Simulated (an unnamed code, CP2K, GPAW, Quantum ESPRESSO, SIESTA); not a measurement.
## One structure in several programs: Pt3Ti (P1, 4 atoms in the cell)

Self-consistent single point, at a second geometry (atoms moved at random). First geometry:

```
Pt3Ti
1.0
    3.92000     0.00000     0.00000
    0.00000     3.92000     0.00000
    0.00000     0.00000     3.92000
Ti Pt
1 3
Direct
  0.00000   0.00000   0.00000
  0.00000   0.50000   0.50000
  0.50000   0.00000   0.50000
  0.50000   0.50000   0.00000
```

Second geometry:
```
CELL_PARAMETERS angstrom
      3.92000     0.00000     0.00000
      0.00000     3.92000     0.00000
      0.00000     0.00000     3.92000
ATOMIC_POSITIONS crystal
  Ti 0.98998 0.01629 0.99337
  Pt 0.00952 0.49318 0.51145
  Pt 0.51380 0.99536 0.49031
  Pt 0.48670 0.49517 0.00487
```

Shared settings, as the unnamed code writes them: kpoints.mp_grid.grid = 6 6 6; scf.occupations.method = fermi_dirac; scf.occupations.width = 0.0073 Ry. Potentials and cutoffs stand in the table.

```csv
code,model,ΔF from the first geometry (meV/atom),pressure (GPa),largest force (eV/Å),cutoff
GPAW,"PBE, GPAW PAW datasets PBE (gpaw-data 1.0.1)",18.6,6.36,0.701,850 eV
SIESTA,"GGA PBE, numerical atomic orbitals DZP, PseudoDojo PBE standard norm-conserving potentials (rewritten from UPF to PSML)",20.6,3.22,0.792,grid 400 Ry
Quantum ESPRESSO,"PBE, SSSP 1.1.2 efficiency (PBE) pseudopotentials",18.5,5.78,0.706,50 Ry
CP2K,"PBE, GPW, TZVP-MOLOPT-SR-GTH basis, GTH-PBE potentials (GTH_POTENTIALS)",19.8,6.18,0.745,grid 600 Ry
unnamed code,"PBE, default PAW files",18.6,6.24,0.707,30.9 Ry
```

Size of the force on each atom (eV/Å): Sizes of forces hide their directions.

```
code                Ti1    Pt2    Pt3    Pt4
----------------  -----  -----  -----  -----
GPAW              0.485  0.701  0.476  0.692
SIESTA            0.544  0.792  0.527  0.786
Quantum ESPRESSO  0.478  0.706  0.476  0.698
CP2K              0.517  0.745  0.510  0.738
unnamed           0.479  0.707  0.477  0.699
```

On the unnamed code's run: spin-orbit coupling is off. Spin polarisation is off.

The spread over the programs that give each value: ΔF from the first geometry within 2.1 meV/atom; pressure within 3.14 GPa; largest force within 0.091 eV/Å.

SIESTA and CP2K use small atom-centred bases, whose incompleteness enters pressures, forces and empty levels differently from a plane-wave cutoff. The unnamed code's pressure is given at a fixed set of plane waves, as the other plane-wave codes print theirs; with its correction for the finite basis it is 6.31 GPa. In the pressure, SIESTA (by 3.02) lies more than 1 GPa from the median of the plane-wave programs. In the force vectors, SIESTA (by 0.099) lies more than 0.08 eV/Å from the median of the plane-wave programs.

The starting cell has typed, rounded lattice constants, without a prior relaxation at this level. For this run, on top of that: atoms moved at random.

Keys are those of the unnamed code.
